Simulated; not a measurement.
# RuSi, response to strain

The parent structure is RuSi (space group P2_13, No. 198).

```
RuSi
1.0
    4.73591     0.00000     0.00000
    0.00000     4.73591     0.00000
    0.00000     0.00000     4.73591
Ru Si
4 4
Direct
  0.12921   0.12921   0.12921
  0.62921   0.37079   0.87079
  0.87079   0.62921   0.37079
  0.37079   0.87079   0.62921
  0.83761   0.83761   0.83761
  0.33761   0.66239   0.16239
  0.16239   0.33761   0.66239
  0.66239   0.16239   0.33761
```

Cartesian axes are those of the cell as printed.

Strains are applied to the cell and any free atomic positions relax; under biaxial strain the out-of-plane vector relaxes too; under stress the whole cell relaxes.

Levels (PAW): PBE (420 eV, no spin-orbit coupling); r2SCAN (500 eV, without spin-orbit coupling).

The base cell above is that of PBE; each level relaxes its own structures.

Notes on the quantities. energy relative to the base: free energy F.

```tsv
case	energy relative to the base, PBE	energy relative to the base, r2SCAN
biaxial strain +0.90 %, plane normal [001], relaxed out of plane	+1.8 meV/atom	+2.0 meV/atom
biaxial strain −1.97 %, plane normal [111], relaxed out of plane	+14 meV/atom	(withheld)
isotropic strain +1.22 %	+11 meV/atom	+11 meV/atom
isotropic strain +1.27 %	+12 meV/atom	+12 meV/atom
uniaxial stress, 1 GPa tension along z	+0.2 meV/atom	(withheld)
strain tensor (xx, yy, zz, yz, xz, xy) = (+0.61, +1.98, +0.33, +0.77, +0.41, +1.37) %	+13 meV/atom	(withheld)
```

### Question
What belongs in the blanks?

### Answer

- biaxial strain −1.97 %, plane normal [111], relaxed out of plane, energy relative to the base, r2SCAN: +15 meV/atom
- uniaxial stress, 1 GPa tension along z, energy relative to the base, r2SCAN: +0.2 meV/atom
- strain tensor (xx, yy, zz, yz, xz, xy) = (+0.61, +1.98, +0.33, +0.77, +0.41, +1.37) %, energy relative to the base, r2SCAN: +14 meV/atom

The two levels differ by at most about 1.0 meV/atom. They put the cases in the same order.

Stability under load was not tested beyond the relaxation.
